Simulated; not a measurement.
A structure of PtTe2 on PtTe2 (PtTe2 octahedral (1T); facing atoms over hollows or bridges) off equilibrium:

```xyz
6
Lattice="3.9735 0.0000 0.0000 -1.9867 3.4411 0.0000 0.0000 0.0000 26.6600" Properties=species:S:1:pos:R:3 pbc="T T T"
Te     1.9867     1.1470     9.0000
Pt     0.0000     0.0000    10.3900
Te     0.0000     2.2941    11.7800
Te     1.9867     1.1470    14.8800
Pt     0.0000     0.0000    16.2700
Te     0.0000     2.2941    17.6600
```

These are PBE+D3(BJ) (plane waves to 420 eV, PAW) values and carry that method's errors. Spin–orbit coupling is left out. Its k-point mesh 12×12×1, Fermi–Dirac width 0.05 eV. A dipole correction is on.

Task: What forces act on the atoms (eV/Å, in the order given)?

Result: 
```csv
atom,Fx,Fy,Fz
Te1,0.000,0.000,-0.280
Pt2,0.000,0.000,0.282
Te3,0.000,0.000,0.271
Te4,0.000,0.000,-0.271
Pt5,0.000,0.000,-0.282
Te6,0.000,0.000,0.280
```
